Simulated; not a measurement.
## Short convergence ladders for H2 (P6_3/mmc, 4 atoms in the cell)

```
CELL_PARAMETERS angstrom
      3.82093     0.00000     0.00000
     -1.91047     3.30902     0.00000
      0.00000     0.00000     5.02143
ATOMIC_POSITIONS crystal
  H  0.33333 0.66667 0.17650
  H  0.66667 0.33333 0.82350
  H  0.66667 0.33333 0.67650
  H  0.33333 0.66667 0.32350
```

Base method: LDA (PW92), default PAW files made with PBE (plane waves).

Base settings: basis.ecutwfc = 30.9 Ry; kpoints.mp_grid.grid = 8 8 5; hamiltonian.xc = lda; hamiltonian.pseudopotentials = {kind: paw} (the program's default PAW files); scf.occupations.method = fixed.

**Zone-centre phonons against the cutoff**

In this ladder: phonons.method = dfpt; phonons.dielectric = true; phonons.rigid_motions = translations.

The mesh stays at the base's, so the ladder's end is converged at best in this setting alone.

Frequencies are those of the unrelaxed cell, without the LO-TO term of polar crystals.

Only quantities that move along the ladder and can be compared are tabulated.

| basis.ecutwfc | highest zone-centre frequency (cm⁻¹) |
|---|---|
| 15.4 Ry | 4653.6 |
| 18.4 Ry | 4585.9 |
| 21.7 Ry | 4565.4 |
| 26.1 Ry | 4564.2 |
| 30.9 Ry | 4565.9 |
| 37.1 Ry | 4566.4 |
| 46.3 Ry | 4565.4 |

Coarsest basis.ecutwfc that holds the highest zone-centre frequency within 5 cm⁻¹ of the last step, with all finer ones: 21.7 Ry; the step before is off by 20 cm⁻¹.

**The force threshold of a relaxation**

On H2 (P3m1, 4 atoms in the cell): one atom moved by 0.15 angstrom.

In this ladder: relax = atoms.

The mesh stays at the base's, so the ladder's end is converged at best in this setting alone.

Only quantities that move along the ladder and can be compared are tabulated.

```tsv
relax.f_tol	free energy less the last step's (meV/atom)	largest force left (eV/Å)	relaxation steps
0.2 eV/Å	0.21	0.0146	4
0.1 eV/Å	0.21	0.0143	4
0.05 eV/Å	0.21	0.0141	4
0.03 eV/Å	0.21	0.0140	4
0.02 eV/Å	0.21	0.0140	4
0.01 eV/Å	0.00	0.0009	13
0.005 eV/Å	0.02	0.0018	9
0.002 eV/Å	0.00	0.0001	12
0.001 eV/Å	0.00	0.0001	12
```

Coarsest relax.f_tol that holds the free energy within 0.05 meV/atom of the last step, with all finer ones: 0.01 eV/Å; the step before is off by 0.21 meV/atom.

Coarsest relax.f_tol that holds the largest force left within 0.01 eV/Å of the last step, with all finer ones: 0.01 eV/Å; the step before is off by 0.014 eV/Å.

Two neighbours can agree and both be off: 0.2 eV/Å and 0.1 eV/Å differ by 0.00 meV/atom in the free energy, yet lie about 0.21 meV/atom from the last step.

On the base run: the starting cell comes from a database of computed structures (which also holds hypothetical and non-ambient phases and stackings), without a prior relaxation at this level. Its lattice was rescaled by up to half a per cent. In the base run, forces exceed 1 eV/Å.

Keys are those of the program.
